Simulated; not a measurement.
Band offsets of BeTe less AlP at a (110) junction, both in the zinc blende type on the lattice of Si, plain interfaces, from a 7/7 superlattice relaxed at PBE. Every level ran on that geometry; hybrids on coarser meshes.

Values marked by level come from PBE (plane waves to 420 eV, PAW); HSE06 (plane waves to 420 eV, PAW). Geometries and values that name no level are of the first. Spin–orbit coupling is left out; with elements this heavy it can move edges by tenths of an eV. Its k-point mesh 6×5×1, Fermi–Dirac width 0.01 eV. HSE06 ran on meshes of its own (5×4×5, 4×3×1); its edges and gaps are taken over the mesh and over extra points off it, mostly where PBE has its edges.

| level | valence offset (eV) | conduction offset (eV) | alignment |
|---|---|---|---|
| PBE | +0.73 | +0.62 | type II |
| HSE06 edges, PBE line-up | … | … | … |
| HSE06 | … | … | – |

Question: Some entries are withheld; supply them.

Answer: 
- HSE06 edges, PBE line-up, valence offset (eV): +0.77
- HSE06 edges, PBE line-up, conduction offset (eV): +0.61
- HSE06 edges, PBE line-up, alignment: type II
- HSE06, valence offset (eV): +0.82
- HSE06, conduction offset (eV): +0.67

Against the last row, PBE's valence offset differs by -0.09 eV and its conduction offset by -0.05 eV (PBE less that row).
